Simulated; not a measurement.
Band offset of Si/AlP (110) on Si by the potential line-up, from a (110) superlattice of 5 layers of Si and 7 of AlP (both in the zinc blende type), in-plane lattice that of Si; the cell holds Si10Al7P7. Offsets are the edge of AlP less that of Si.

Values marked by level come from PBE (plane waves to 420 eV, PAW); HSE06 (plane waves to 420 eV, PAW). Geometries and values that name no level are of the first. Spin–orbit coupling is left out; PBE gaps are too small against experiment. Its k-point mesh 6×5×1, Fermi–Dirac width 0.01 eV. HSE06 ran on meshes of its own (5×4×5); its edges and gaps are taken over the mesh and over extra points off it, mostly where PBE has its edges.

| quantity (eV) | Si | AlP |
|---|---|---|
| valence edge over the bulk's mean potential (HSE06) | 4.333 | 2.288 |
| conduction edge over the same (HSE06) | 5.494 | 4.527 |

In the superlattice the mean electrostatic potential energy in AlP lies +0.993 eV against that in Si (PBE).

Q: Work out the offsets.

A: Valence: 2.288 − (4.333) + (+0.993) = -1.05 eV. Conduction: 4.527 − (5.494) + (+0.993) = +0.03 eV.
